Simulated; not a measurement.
Here is the system:

A slab with vacuum along the third vector:

```
CELL_PARAMETERS angstrom
      4.49948     0.00000     0.00000
      0.00000     4.49948     0.00000
      0.00000     0.00000    29.00000
ATOMIC_POSITIONS crystal
  Si 0.50000 0.50000 0.28523
  Mg 0.00000 0.50000 0.33334
  Mg 0.50000 0.00000 0.33334
  Si 0.00000 0.00000 0.39085
  Mg 0.50000 0.00000 0.44478
  Mg 0.00000 0.50000 0.44478
  Si 0.50000 0.50000 0.50000
  Mg 0.00000 0.50000 0.55522
  Mg 0.50000 0.00000 0.55522
  Si 0.00000 0.00000 0.60915
  Mg 0.50000 0.00000 0.66666
  Mg 0.00000 0.50000 0.66666
  Si 0.50000 0.50000 0.71477
```

Slab: 13 atoms, Mg8Si5, 12.7 Å thick at the start; k 6x6x1, smearing 0.025 eV, dipole-corrected; all atoms relaxed; held to the start's symmetry, so lower structures may exist; no spin (no spin-polarised run to compare, though such a face may carry moments), no spin-orbit, no U. The slab shows no gap on its mesh.

Question: Predict the ionisation potential (bulk valence edge below the top vacuum level) from PBE run with an electronic-structure code.

Answer: 5.03 eV

Question: Estimate the work function of the top face that PBE returns for this input.

Answer: 5.21 eV
